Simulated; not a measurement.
Starting structure for the (10-11) surface of trigonal Se in its 1x1 cell, outermost plane spacing 0.25 Å in the ideal cut.

```
CELL_PARAMETERS angstrom
      4.06671     0.00000     0.00000
     -2.03336     6.22260     0.00000
      0.00000     0.00000    28.50000
ATOMIC_POSITIONS crystal
  Se 0.95000 0.14733 0.28748
  Se 0.47388 0.45311 0.29625
  Se 0.25578 0.75889 0.30501
  Se 0.28984 0.82699 0.38936
  Se 0.81371 0.13278 0.39812
  Se 0.59562 0.43856 0.40689
  Se 0.62967 0.50666 0.49124
  Se 0.15354 0.81244 0.50000
  Se 0.93545 0.11822 0.50876
  Se 0.96950 0.18632 0.59311
  Se 0.49337 0.49211 0.60188
  Se 0.27528 0.79789 0.61064
  Se 0.30933 0.86599 0.69499
  Se 0.83321 0.17177 0.70375
  Se 0.61511 0.47755 0.71252
```

All values below come from PBE with D3(BJ) dispersion (plane waves to 420 eV, PAW).

Set-up: 15 atoms, 12.1 Å thick at the start; mesh 7x4x1; 0.025 eV smearing; dipole correction on; all atoms relaxed; no symmetry held; no spin (no spin-polarised run to compare, though such a face may carry moments), no spin-orbit, no U.

**Question.** Which atoms move most when this structure relaxes, how far, and what energy is gained?

**Answer.** the energy falls by 0.28 eV. Moves over a fifth of the largest (Å, atoms counted from 1):

```
atom     Δx     Δy     Δz
----  -----  -----  -----
Se15   0.03   0.04  -0.35
Se1    0.04  -0.03   0.34
Se2    0.04  -0.16   0.20
Se14   0.03   0.16  -0.21
Se7   -0.10  -0.01   0.16
Se9   -0.10   0.01  -0.16
Se3    0.05  -0.07   0.15
Se13   0.05   0.07  -0.14
Se4    0.00  -0.10   0.09
Se12  -0.01   0.10  -0.09
Se5    0.04  -0.03   0.09
Se8   -0.11   0.00   0.00
Se11   0.04   0.03  -0.09
```

Path of the relaxation:

| step | E − E_final (eV) | largest force component (eV/Å) |
|---|---|---|
| 1 | 0.285 | 0.886 |
| 2 | 0.090 | 0.304 |
| 3 | 0.036 | 0.168 |
| 5 | 0.007 | 0.068 |
| 6 | 0.004 | 0.058 |
| 7 | 0.000 | 0.014 |
| 8 | 0.000 | 0.014 |
